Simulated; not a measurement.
**A short convergence ladder for GaP (R3m, 2 atoms in the cell)**

```
CELL_PARAMETERS angstrom
      0.00000     2.73318     2.73318
      2.73318     0.00000     2.73318
      2.73318     2.73318     0.00000
ATOMIC_POSITIONS crystal
  Ga 0.00528 0.00528 0.00528
  P  0.25000 0.25000 0.25000
```

Base method: PBE (plane waves, PAW).

Base settings: basis.ecutwfc = 420 eV; kpoints.mp_grid.grid = 8 8 8; hamiltonian.xc = pbe; hamiltonian.pseudopotentials = {kind: paw} (the program's default PAW files); scf.occupations.method = fermi_dirac; scf.occupations.width = 0.02 eV.

**The width of Fermi-Dirac smearing**

The mesh stays at the base's, so the ladder's end is converged at best in this setting alone.

Only quantities that move along the ladder and can be compared are tabulated.

```tsv
scf.occupations.width	free energy less the last step's (meV/atom)	pressure (GPa)	largest difference of a force vector from the last step's (eV/Å)
1 eV	-331.70	5.53	0.105
0.5 eV	-27.45	2.25	0.033
0.2 eV	-0.28	1.85	0.002
0.1 eV	0.00	1.84	0.000
```

Widest scf.occupations.width that holds the pressure within 0.5 GPa of the last step, with all finer ones: 0.5 eV; the step before is off by 3.7 GPa.

Widest scf.occupations.width that holds the forces within 0.02 eV/Å of the last step, with all finer ones: 0.2 eV; the step before is off by 0.033 eV/Å.

Widest scf.occupations.width that holds the free energy within 5 meV/atom of the last step, with all finer ones: 0.2 eV; the step before is off by 27 meV/atom.

On the base run: the starting cell has typed, rounded lattice constants, without a prior relaxation at this level. Its lattice was rescaled by up to half a per cent. One atom was moved a little off its site on purpose. The program's pressure includes its estimate of the finite-basis (Pulay) stress.

Keys are those of the program.
